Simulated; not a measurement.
Worked example: dielectric-response calculation of CsLuS₂ (R-3m, 4 atoms in the cell).

Method of the run: LDA (PW92), default PAW files made with PBE (plane waves).

```
CsLuS2
1.0
    1.98803     1.14779     8.02099
   -1.98803     1.14779     8.02099
    0.00000    -2.29558     8.02099
Cs Lu S
1 1 2
Direct
  0.00000   0.00000   0.00000
  0.50000   0.50000   0.50000
  0.77409   0.77409   0.77409
  0.22591   0.22591   0.22591
```

Reference input (self-consistent single point, DFT, LDA (PW92), plane waves, default PAW files made with PBE): basis.ecutwfc = 30.9 Ry; kpoints.mp_grid.grid = 7 7 7; hamiltonian.xc = lda; hamiltonian.pseudopotentials = {kind: paw} (the program's default PAW files); scf.occupations.method = fixed. This run's input differs from it in these lines:

Input:
```diff
@@ -14,3 +14,3 @@
 kpoints:
-  mp_grid: { grid: [7, 7, 7] }
+  mp_grid: { grid: [8, 8, 8] }
 hamiltonian:
@@ -20,6 +20,3 @@
   occupations: { method: fixed }
-output:
-  forces: true
-  eigenvalues: true
-  stress: true
+dielectric: {}
```

Output, abridged:

```
SCF iter   1: F=—  HF=-21744.436033 eV  |F-HF|=—  |Δ(HF+E_count)|=         —  Δρ=5.62e-3  dr2=4.83e-2  ethr=1.77e-3  ⟨swp⟩=5.7  Hψ=17868  notcnv=0  defer=360
all-band conjugate gradients solve this SCF's bands
preconditioner: auto → Resta (q_TF=auto, 2.360 Å⁻¹)
SCF iter   2: F=—  HF=-21744.423305 eV  |F-HF|=—  |Δ(HF+E_count)|=   1.27e-2  Δρ=2.90e-3  dr2=9.46e-3  ethr=1.05e-4  ⟨swp⟩=3.4  Hψ=9420  notcnv=0  defer=450
   [... lines left out ...]
SCF iter   8: F=—  HF=-21744.420781 eV  |F-HF|=—  |Δ(HF+E_count)|=   1.09e-8  Δρ=4.82e-6  dr2=3.07e-8  ethr=8.97e-10  ⟨swp⟩=2.1  Hψ=7487  notcnv=0  defer=164
SCF iter   9: F=—  HF=-21744.420781 eV  |F-HF|=—  |Δ(HF+E_count)|=   4.82e-9  Δρ=1.06e-6  dr2=1.72e-9  ethr=6.68e-11  ⟨swp⟩=2.1  Hψ=7504  notcnv=0  defer=164
SCF iter  10: F=—  HF=-21744.420781 eV  |F-HF|=—  |Δ(HF+E_count)|=  8.73e-11  Δρ=2.90e-7  dr2=1.37e-10  ethr=3.74e-12  ⟨swp⟩=2.1  Hψ=7487  notcnv=0  defer=164
SCF iter  11: F=-21744.420781 eV  HF=-21744.420781 eV  |F-HF|=0.00e0  |Δ(HF+E_count)|=    0.00e0  Δρ=9.24e-8  dr2=1.61e-11  ethr=1.00e-12  ⟨swp⟩=13.1  Hψ=26180  notcnv=0
SCF 1 converged in 11 iterations: F = -21744.420781 eV  dr2 = 1.61e-11
DFPT response loops at Γ: preconditioner auto → Resta (q_TF=auto, 2.360 Å⁻¹)  ε∞=5.8 (no band partly filled) …
── the response to a field inside a basis, on 10×10×10 k-points: an SCF that follows is theirs, and a resumed run solves both again ──
Crystal: 4 atoms, lattice volume = 109.816 Å³
Bands: 24, of which v1, the nominal top of the filled ones, is band 23 counted from 1 (22 counted from 0)
k-points: 110 of 1000
Initial density: handed on by an earlier stage of this run
Initial wavefunctions: pseudopotential atomic-orbital guess (no wavefunctions were taken with the density)
Eigensolver: Dense (110 Hₖ)
   [... lines left out ...]
Free energy (F): -21744.420781 eV
Fermi energy:    7.463258 eV
   [... lines left out ...]
         0.00000   -0.00000   -2.09741
    site 3:
        -2.70666   -0.00000    0.00000
        -0.00000   -2.70666   -0.00000
         0.00000   -0.00000   -2.09741
  Z* charge neutrality: 1.754e-3 e pre-enforcement
  solved inside a basis spanned on kpoints, on 10×10×10 k-points, its susceptibility summed on 12×12×12 …
```

The ground-state SCF converged in 11 iterations.

Summary of the result:
- Free energy E − TS (on the zero of these files) = -21744.4208 eV
- Top of the valence band (on the code's own zero) = 7.46 eV
- Gap on the k-point mesh = 1.78 eV
- ε∞, with the response solved on 10×10×10 k-points rather than the input's 8×8×8 (xx, yy, zz) = 5.66, 5.66, 4.94
- Born charges from the same response (mean of the diagonal, e) = Cs 1.50, Lu 3.50, S -2.50, S -2.50

The starting cell comes from a database of computed structures (which also holds hypothetical and non-ambient phases and stackings), without a prior relaxation at this level. Its lattice was rescaled by up to half a per cent. Spin-orbit coupling is off.

Cost on one core of a shared machine: roughly 7 min.
